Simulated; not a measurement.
Base system: BN in the zinc blende structure (space group F-43m, No. 216; a = 3.606 Å).

It is then changed as follows: every B is replaced by Al, then cell and atoms are relaxed.

Levels (PAW): PBEsol (420 eV, no spin-orbit coupling); r2SCAN (500 eV, spin-orbit coupling left out); HSE06 (420 eV, no spin-orbit coupling).

At the geometry relaxed with PBEsol, these levels gave the following band gaps, in shuffled order: (a) 4.55 eV, (b) 3.19 eV, (c) 3.94 eV.

### Question
Match each gap to its level.

### Answer
(a) HSE06; (b) PBEsol; (c) r2SCAN.

Single points use the geometry relaxed with PBEsol. HSE06 gaps are upper bounds (no full band path). No phonon test of stability was made. This is not the structure that AlN has at room temperature and ambient pressure.
